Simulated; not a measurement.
Take CsSnBr$_{3}$ in the cubic perovskite structure (space group Pm-3m, No. 221; a = 5.764 Å) as the base.

The change: hydrostatic tension (pressure −2 GPa).

Levels (PAW): PBEsol (420 eV, without spin-orbit coupling); r2SCAN (500 eV, no spin-orbit coupling); HSE06 (420 eV, without spin-orbit coupling).

At the geometry relaxed with PBEsol, these levels gave the following band gaps, in shuffled order: (a) 1.36 eV, (b) 0.80 eV, (c) 1.08 eV.

Task: Match each gap to its level.

Result: (a) HSE06; (b) PBEsol; (c) r2SCAN.

Single points use the geometry relaxed with PBEsol. The hybrid gap comes from the SCF mesh plus the semilocal run's edge points and a few special points and is an upper bound. Load acts through the strain it causes; cell and atoms are relaxed under it. Stability against distortions was not tested. Many cubic perovskites are stable only at high temperature; tilts and polar distortions were not tested.
